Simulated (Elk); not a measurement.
Elk run on NaSe (Fm-3m, 2 atoms in the cell): self-consistent single point.

Method of the run: PBEsol, all-electron FP-LAPW, Elk's shipped species files, default APW+lo basis run with Elk.

```
NaSe
1.0
    0.00000     2.99326     2.99326
    2.99326     0.00000     2.99326
    2.99326     2.99326     0.00000
Na Se
1 1
Direct
  0.00000   0.00000   0.00000
  0.50000   0.50000   0.50000
```

Reference input (self-consistent single point, DFT, PBEsol, all-electron FP-LAPW, Elk's shipped species files, default APW+lo basis): xctype = 22; rgkmax = 7; stype = 1; swidth = 0.00999582 Ha; ngridk = 9 9 9. This run's input differs from it in these lines:

```diff
@@ -13,3 +13,3 @@
 swidth
-  0.00999582
+  0.00367493
 
@@ -30,3 +30,3 @@
 ngridk
-  9 9 9
+  8 8 8
```

The program printed (abridged):

```
│ Self-consistent loop started │
│ Loop number : 1 │
 total energy                :     -2593.09709987
│ Loop number : 2 │
 total energy                :     -2593.08162823
RMS change in Kohn-Sham potential (target) :   0.7099595943     (  0.1000000000E-05)
Absolute change in total energy (target)   :   0.1547163776E-01 (  0.1000000000E-03)
│ Loop number : 3 │
 total energy                :     -2591.95615615
RMS change in Kohn-Sham potential (target) :   0.3625422041     (  0.1000000000E-05)
Absolute change in total energy (target)   :    1.129339985     (  0.1000000000E-03)
│ Loop number : 4 │
   [... lines left out ...]
Absolute change in total energy (target)   :   0.6179168104E-03 (  0.1000000000E-03)
│ Loop number : 12 │
 total energy                :     -2590.72126153
RMS change in Kohn-Sham potential (target) :   0.1113782411E-06 (  0.1000000000E-05)
Absolute change in total energy (target)   :   0.1524687000E-03 (  0.1000000000E-03)
│ Loop number : 13 │
 total energy                :     -2590.72126437
RMS change in Kohn-Sham potential (target) :   0.7094254576E-07 (  0.1000000000E-05)
Absolute change in total energy (target)   :   0.3527733770E-04 (  0.1000000000E-03)
Convergence targets achieved

│ Loop number : 14 │

Energies :
 Fermi                       :     0.144583948001E-01
 total energy                :     -2590.72126567

Density of states at Fermi energy :    88.37849783
 (states/Hartree/unit cell)

Estimated indirect band gap :   0.7766309753E-03
 from k-point      9 to k-point      8
Estimated direct band gap   :   0.2517308143E-02
 at k-point      8

Charges :
 core                        :    20.00000000
 valence                     :    25.00000000
 interstitial                :    2.643456526
 muffin-tins (core leakage)
  species :    1 (Na)
   atom    1                 :    10.05104334     ( -0.4440892099E-15)
  species :    2 (Se)
   atom    1                 :    32.30550013     (  0.5790353756E-04)
 total in muffin-tins        :    42.35654347
 total calculated charge     :    44.98905477
 total charge                :    45.00000000
 error                       :   0.1094522859E-01

│ Self-consistent loop stopped │
```

Both runs are spin-unpolarised. With an odd number of electrons in the cell (45), a magnetic state may lie lower, and none was tried. The run converged in 14 iterations. The count includes the last loop, which Elk runs after its targets are met. Against the reference run the total energy drops by 7.3 meV/atom.

The starting cell comes from a database of computed structures (which also holds hypothetical and non-ambient phases and stackings), without a prior relaxation at this level. Values depend on the basis (sphere radii, cutoffs, local orbitals), which need not be converged. The run gives no clean gap (levels at the Fermi energy touch, overlap or are partly filled at this smearing), which alone does not show that the compound is a metal. The log's line on a gap gives a spacing of levels on this mesh, which the program prints for metals too.
